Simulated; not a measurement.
The starting structures come from a database of crystals and need not be the phases stable at ambient conditions.

By LDA and PBEsol, the system below comes out a metal.

Given:

```
Sb
1.0
    4.36050     0.00000     0.00000
   -2.18025     3.77630     0.00000
    2.18025     1.25877     1.78017
Sb
1
Direct
  0.00000   0.00000   0.00000
```

Space group of this cell: Pm-3m, simple cubic. The cell is taken as given; by PBEsol its mean pressure is -1.3 GPa.

The current runs along the normal of the first two printed vectors, the (111) plane. All runs by the program, plane waves and PAW, without spin-orbit coupling; the base is PBEsol.

| run | mean pressure (GPa) | G/A, both spins (10¹⁵ S/m²) |
|---|---|---|
| base | -1.3 | 1.21 |
| all lengths scaled by 0.98 | 2.6 | 1.23 |
| all lengths scaled by 1.02 | -4.3 | 1.20 |
| lda in place of pbesol | -2.5 | 1.22 |
| lengths across the current scaled by 0.98, ions clamped | 1.2 | [?] |
| lengths across the current scaled by 1.02, ions clamped | -3.4 | 1.19 |
| lengths along the current scaled by 0.97, ions clamped | 0.5 | 1.19 |
| lengths along the current scaled by 1.03, ions clamped | -2.9 | 1.23 |

What belongs in the gaps?


- lengths across the current scaled by 0.98, ions clamped, G/A, both spins (10¹⁵ S/m²): 1.25
